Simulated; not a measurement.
The decay constant κ of evanescent states in the gap governs leakage through a thin film.

Consider the following.

```
AgI
1.0
    4.43551     0.00000     0.00000
   -2.21776     3.84126     0.00000
    0.00000     0.00000    14.61429
Ag I
4 4
Direct
  0.00000   0.00000   0.32160
  0.00000   0.00000   0.82160
  0.66667   0.33333   0.42866
  0.33333   0.66667   0.92866
  0.00000   0.00000   0.01835
  0.00000   0.00000   0.51835
  0.66667   0.33333   0.23140
  0.33333   0.66667   0.73140
```

Space group of this cell: P6_3mc. The cell was relaxed by PBE-D3(BJ); by r2SCAN its mean pressure is 1.3 GPa.

Transport runs along the normal of the first two printed cell vectors, the (001) plane of the conventional cell.

The gap is the functional's own, uncorrected, and κ follows it; spin-orbit coupling is left out. Mid-gap values are interpolated between the computed energies.

### Question
Predict the band gap and the smallest decay constant κ at mid-gap from the program with r2SCAN.

### Answer
Gap 1.90 eV on a 12×12×2 mesh; κ = 0.162 1/Å, at the zone centre.
